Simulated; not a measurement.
By hand: surface energy of the ZrSiS(001) slab, the mean of its two faces

Subject: the surface energy of the ZrSiS(001) slab, the mean of its two faces. Reaction: 2 ZrSiS (P4/nmm) → cell A.

A: a slab of ZrSiS (P4/nmm) cut along (001), 6 atoms, square cell of 3.55 Å (12.6 Å²), symmetry P4/nmm within 0.02 Å, 6.3 Å thick under 16 Å of vacuum, in-plane vectors held at the crystal's; planes from bottom to top: S | Zr | Si2 | Zr | S; all atoms within 0.5 Å of the crystal's sites, in a cell too small to show a reconstruction; the host is a cell whose start was taken from, or built on, an entry of a structure database, and that this text hasn't matched to a measured one; spin state with PBE: run without spin.

Setting: static, neutral cells (PAW) whose structures rest at the PBE level. The program runs with its PAW set soft_1. Other levels take these structures. The lattices are those relaxed with PBE, so at other levels the solids can be strained, which adds to the spread. A dispersion term (D3(BJ), or D4 for r2SCAN) was computed beside these levels and is taken off wherever the name lacks it. Space groups of crystals are read within 0.01 Å.

Total energies of the cells in eV, at zero smearing width. They compare only within one column; the weights balance every element.

```csv
cell,atoms,weight,PBE,RPBE
A: ZrSiS(001) slab,6,+1,-11450.43691,-11477.17994
ZrSiS (P4/nmm),6,−1,-11450.85445,-11477.29462
```

PBE: (-11450.43691) − (-11450.85445) = 0.4175 eV; dividing by 2 × 12.621 Å² and converting at 16.022 J/m² per eV/Å² gives 0.27 J/m².

RPBE: (-11477.17994) − (-11477.29462) = 0.1147 eV; dividing by 2 × 12.621 Å² and converting at 16.022 J/m² per eV/Å² gives 0.07 J/m².
